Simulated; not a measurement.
System: interstitial C in bcc Ta (neutral cell). The step: several atoms move together, C the farthest; the atom moves 1.65 Å along (0.00, 0.50, 0.00) of the unit cell; the moving atom starts with neighbours 2 Ta at 2.04, 4 Ta at 2.24 Å and ends with 2 Ta at 1.99, 4 Ta at 2.24 Å. DFT values are from the program (plane-wave PAW, 420 eV unless said) in a cell of 36 host sites, spin-restricted, static, with no finite-size correction. The two ends are octahedral sites that are equivalent in bulk bcc Ta, but in this small, uneven cell (3×3×2 conventional cells) the end lies 0.32 eV above the start in PBE on the 2×2×3 mesh, so that the backward barrier is 1.24 eV. The forward barriers hold for this cell and are no converged values for dilute C. Sites that were not tried may lie lower. For the PBE band: the saddle point's order was not checked, and it lies on a symmetry element of the cell, where a band can be held.

```csv
Level,Forward barrier (eV),Cost of the band or of the saddle's single point
"CHGNet universal potential (has no charge state), its own band",0.83,-
"PBE, a 2×2×3 k-point mesh shifted by half a step, band relaxed",1.56,roughly 90 core-minutes
"PBE, a 3×3×4 k-point mesh shifted by half a step, same geometries",1.50,about 9 core-minutes (a rough figure)
"r2SCAN at 500 eV, a 2×2×3 k-point mesh shifted by half a step, same geometries",1.59,around 6 core-minutes (rough)
```

The program is a code for electronic structure.
